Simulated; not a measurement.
Structures of equal composition on the (100) surface of rock-salt TiC: Mg on all Ti sites of the second plane; Mg on all Ti sites of the top plane. The slabs share one bottom face, and each structure is named by its start. These are constructed structures in small cells; real faces may alloy, dewet or reconstruct in larger ones, and not all known structures of the face are among them. Slabs of about 13 Å, Fermi-Dirac smearing of 0.1 eV. Bottom of the slabs: a bare face, its two planes held. Relaxed from the named starts with such symmetry as they have, on meshes of like density; energies extrapolated to zero smearing; spin only where a row says so; no spin-orbit coupling, no U. Brackets mark spin-polarised runs, whose order is one that fits the cell.

These are PBE (plane waves to 420 eV, PAW) values and carry that method's errors.

Question: Rank these by energy per 1x1 cell (lowest first), as PBE gives it.

Answer: Mg on all Ti sites of the top plane (0.000 eV), Mg on all Ti sites of the second plane (0.682 eV)
